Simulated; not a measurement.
Si_Sn (orthorhombic SnSe host)

These are PBE-D3(BJ), PAW (plane waves to 420 eV) values and carry that method's errors. Details: 72-site cell; 2×2×2 shifted k-points; start: the Sn site; host gap 0.42 eV; charged states image-corrected; no spin–orbit coupling; finite-size errors of tenths of an eV; flagged in the runs: a host whose relaxation on this sampling wasn't shown to rest.

Neighbours after relaxation, in Å: of the Si atom: Se 2.22, Se 2.23, Se 2.23.

Formation energies E_f are given with the Fermi level at the valence-band maximum. Chemical conditions: Se-rich (Δμ(Sn) = -0.92 eV, Δμ(Si) = -1.16 eV, bounded by SiSe2 (Ibam); only phases computed here count, gases as isolated molecules at 0 K). Reference phases: Si: silicon, Sn: beta tin.

| charge | moment (μB) | point group | largest move off a lattice site (Å) | image correction with alignment (eV) | E_f, Se-rich (eV) |
|---|---|---|---|---|---|
| +2 | not spin-polarised | Cs | 1.21 | -0.07 | 1.85 |

Point groups are those of the whole cell at tolerances of 0.03 and 0.1 Å ("near" where only the looser one holds); none is given for unsettled states.

No usable result was obtained for charge +1, 0, −1.

Flagged in the runs: a host whose relaxation on this sampling wasn't shown to rest.

All states together cost around 8 core-hours (rough).
